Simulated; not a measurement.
Cell and atoms of amorphous Si24O54 on polar orthorhombic HfO2 (001): Atoms 1 to 112 are the crystal's; the lateral cell is the crystal's, and c was relaxed.

```
CELL_PARAMETERS angstrom
     10.58774     0.00000     0.00000
      0.00000    10.13816     0.00000
      0.00000     0.00000    24.82395
ATOMIC_POSITIONS crystal
  Hf 0.29036 0.35627 0.00852
  Hf 0.03009 0.15574 0.99648
  Hf 0.26393 0.87684 0.00453
  Hf 0.00252 0.61009 0.01558
  Hf 0.74907 0.38395 0.01680
  Hf 0.51759 0.13186 0.00750
  Hf 0.77014 0.86475 0.01306
  Hf 0.52704 0.64041 0.00962
  Hf 0.48188 0.35730 0.11276
  Hf 0.22748 0.12874 0.11104
  Hf 0.47819 0.86990 0.11048
  Hf 0.23414 0.63636 0.10813
  Hf 0.98056 0.35700 0.10838
  Hf 0.73304 0.13129 0.11153
  Hf 0.98729 0.87243 0.11185
  Hf 0.73560 0.63847 0.11614
  Hf 0.26808 0.36862 0.21372
  Hf 0.01753 0.13525 0.21376
  Hf 0.26862 0.86719 0.21303
  Hf 0.01946 0.63137 0.21277
  Hf 0.77024 0.36670 0.21385
  Hf 0.51803 0.13319 0.21459
  Hf 0.76865 0.86827 0.21558
  Hf 0.51539 0.63474 0.21471
  Hf 0.48573 0.36828 0.31689
  Hf 0.23308 0.13173 0.31638
  Hf 0.48480 0.86933 0.31798
  Hf 0.23518 0.63364 0.31606
  Hf 0.98543 0.36996 0.31693
  Hf 0.73380 0.13218 0.31744
  Hf 0.98501 0.86839 0.31681
  Hf 0.73475 0.63180 0.31693
  Hf 0.26325 0.36577 0.41972
  Hf 0.01157 0.13594 0.41691
  Hf 0.26346 0.86859 0.42173
  Hf 0.01672 0.63735 0.41511
  Hf 0.76497 0.36783 0.42327
  Hf 0.51907 0.13692 0.41588
  Hf 0.76472 0.86317 0.42342
  Hf 0.51858 0.63606 0.41706
  O  0.13389 0.27103 0.05288
  O  0.37558 0.22014 0.06346
  O  0.12770 0.76479 0.05262
  O  0.38457 0.72882 0.05295
  O  0.62518 0.26374 0.06204
  O  0.87519 0.22825 0.05466
  O  0.63085 0.76991 0.06207
  O  0.88152 0.72870 0.06291
  O  0.33011 0.46982 0.07933
  O  0.05953 0.04206 0.08446
  O  0.30436 0.95349 0.08892
  O  0.06612 0.53291 0.08814
  O  0.81424 0.46368 0.09284
  O  0.56492 0.03563 0.08757
  O  0.81309 0.95903 0.08573
  O  0.58727 0.51370 0.06602
  O  0.11681 0.27025 0.16001
  O  0.36668 0.23157 0.16302
  O  0.11921 0.77013 0.15988
  O  0.36628 0.72874 0.16019
  O  0.61886 0.27025 0.16374
  O  0.86833 0.22854 0.16138
  O  0.61398 0.76923 0.16331
  O  0.86743 0.73093 0.16410
  O  0.43696 0.46746 0.18234
  O  0.18479 0.03755 0.18710
  O  0.43537 0.96413 0.18608
  O  0.18884 0.53704 0.18401
  O  0.93715 0.46160 0.18704
  O  0.68730 0.03683 0.18741
  O  0.93657 0.96449 0.18607
  O  0.68222 0.53583 0.18596
  O  0.13665 0.27070 0.26451
  O  0.38772 0.23463 0.26503
  O  0.13683 0.77025 0.26447
  O  0.38679 0.73520 0.26484
  O  0.63706 0.27044 0.26620
  O  0.88702 0.23317 0.26560
  O  0.63644 0.77058 0.26670
  O  0.88841 0.73260 0.26527
  O  0.32091 0.46911 0.28603
  O  0.06516 0.03649 0.28703
  O  0.31906 0.96663 0.28780
  O  0.06770 0.53539 0.28599
  O  0.81876 0.46676 0.28782
  O  0.56568 0.03620 0.28751
  O  0.81925 0.96651 0.28822
  O  0.56604 0.53631 0.28712
  O  0.11439 0.26870 0.36751
  O  0.36815 0.22818 0.36709
  O  0.11696 0.77046 0.36776
  O  0.36850 0.72814 0.36824
  O  0.61560 0.26989 0.36816
  O  0.86754 0.22772 0.36962
  O  0.61605 0.76915 0.36963
  O  0.86965 0.72648 0.36722
  O  0.43207 0.46204 0.39389
  O  0.17483 0.02427 0.38541
  O  0.43078 0.96184 0.39478
  O  0.17612 0.52375 0.38355
  O  0.93320 0.46126 0.39396
  O  0.67543 0.02206 0.38495
  O  0.93142 0.95979 0.39475
  O  0.67674 0.52269 0.38595
  O  0.15547 0.21677 0.46630
  O  0.39174 0.20379 0.47124
  O  0.15940 0.71548 0.46780
  O  0.39602 0.70310 0.47409
  O  0.66024 0.21503 0.46707
  O  0.89497 0.19369 0.47823
  O  0.66084 0.70919 0.47022
  O  0.89612 0.70914 0.47127
  Si 0.38283 0.14841 0.81423
  Si 0.77858 0.63531 0.50534
  Si 0.59429 0.09198 0.59913
  Si 0.36043 0.26481 0.59817
  Si 0.27078 0.55578 0.61713
  Si 0.79780 0.73006 0.63225
  Si 0.26801 0.58927 0.93855
  Si 0.76584 0.76057 0.81104
  Si 0.73890 0.66206 0.93133
  Si 0.71543 0.31294 0.79328
  Si 0.27069 0.63297 0.50138
  Si 0.64831 0.03711 0.82923
  Si 0.94566 0.22425 0.85646
  Si 0.77725 0.10320 0.94319
  Si 0.29864 0.64686 0.72995
  Si 0.48284 0.23754 0.69033
  Si 0.76438 0.13079 0.50631
  Si 0.79811 0.53425 0.71948
  Si 0.01428 0.93902 0.80602
  Si 0.04254 0.60147 0.68146
  Si 0.22444 0.90561 0.77852
  Si 0.47591 0.41597 0.76311
  Si 0.26677 0.13627 0.50037
  Si 0.19886 0.33240 0.88523
  O  0.07072 0.31614 0.85006
  O  0.34459 0.22107 0.66246
  O  0.87021 0.71533 0.96087
  O  0.75613 0.38475 0.73853
  O  0.74289 0.67493 0.86718
  O  0.42492 0.25054 0.76283
  O  0.15045 0.01857 0.98221
  O  0.25870 0.17928 0.56316
  O  0.16867 0.53646 0.98515
  O  0.16751 0.28149 0.94714
  O  0.68582 0.15430 0.78606
  O  0.70860 0.24326 0.96149
  O  0.90444 0.83036 0.81382
  O  0.26008 0.47757 0.48574
  O  0.73595 0.05004 0.88293
  O  0.75730 0.64780 0.76559
  O  0.24140 0.49037 0.88673
  O  0.88672 0.01176 0.97921
  O  0.73541 0.15187 0.56940
  O  0.74164 0.58477 0.66352
  O  0.58473 0.40049 0.80987
  O  0.37424 0.53480 0.76889
  O  0.33831 0.42323 0.59546
  O  0.50575 0.23528 0.58284
  O  0.25760 0.97917 0.48883
  O  0.96492 0.08706 0.82259
  O  0.92357 0.18943 0.92112
  O  0.39932 0.53341 0.96682
  O  0.30470 0.04185 0.78063
  O  0.30879 0.24406 0.85576
  O  0.77321 0.47885 0.48834
  O  0.08839 0.93608 0.74660
  O  0.66381 0.88487 0.80719
  O  0.82641 0.31687 0.83881
  O  0.26561 0.74746 0.93920
  O  0.32326 0.79178 0.75856
  O  0.75810 0.97559 0.48770
  O  0.79150 0.66195 0.56771
  O  0.50034 0.07421 0.84370
  O  0.12925 0.51862 0.63787
  O  0.51791 0.39570 0.70039
  O  0.68582 0.52862 0.96217
  O  0.42022 0.97120 0.99164
  O  0.94998 0.50905 0.71762
  O  0.42730 0.27189 0.96756
  O  0.96073 0.71289 0.65099
  O  0.34717 0.62740 0.66784
  O  0.66524 0.01544 0.98067
  O  0.92594 0.44128 0.99689
  O  0.59111 0.13833 0.67254
  O  0.26611 0.65757 0.56592
  O  0.63276 0.76334 0.95805
  O  0.14726 0.89108 0.83746
  O  0.14603 0.64096 0.72965
```

All values below come from PBE, scalar-relativistic without spin-orbit coupling (plane waves to 420 eV, PAW).

The film was packed at random, melted and quenched on the CHGNet potential while the crystal's atoms were held, annealed with the faces free, and all was then relaxed with DFT. O atoms were pushed apart under 1.9 Å during the dynamics, to hinder bonds among them. The hot cell started wider than the set density and was brought back towards it in steps. It is the lowest in DFT energy of 8 quenches. It is a model cell: composition and starting density were chosen by hand. No dispersion term was used.

Cut-offs for bonds: Hf-Hf 3.34 Å, Hf-O 2.70 Å, Hf-Si 2.89 Å, O-O 1.58 Å, O-Si 2.04 Å, Si-Si 2.60 Å. Two cations that share two anions don't count as bonded, nor two that share one unless they lie closer than Hf-Hf 3.25 Å, Hf-Si 2.81 Å, Si-Si 2.38 Å.

Problem. Which bonds join crystal and film, and how many per nm² of interface (two interfaces a cell)?

Solution. Hf-O: 32 (14.9 per nm²), O-Si: 8 (3.7 per nm²).

Problem. Give the coordination and bond lengths of the film's atoms.

Solution. 
```yaml
Mean coordination of O: 2.20 (43 with 2, 11 with 3)
Mean coordination of Si by anions: 3.96 (2 with 3, 21 with 4, 1 with 5)
Mean O-Si bond: 1.659 Å (spread 0.061 Å)
Bond angle at O: mean 125.3°, spread 20.3°
Bond angle at Si: mean 108.6°, spread 9.8°
```

Problem. How many Si atoms have 0, 1, 2, 3 and 4 or more oxygen neighbours?

Solution. 3: 2, 4: 21, 5: 1.
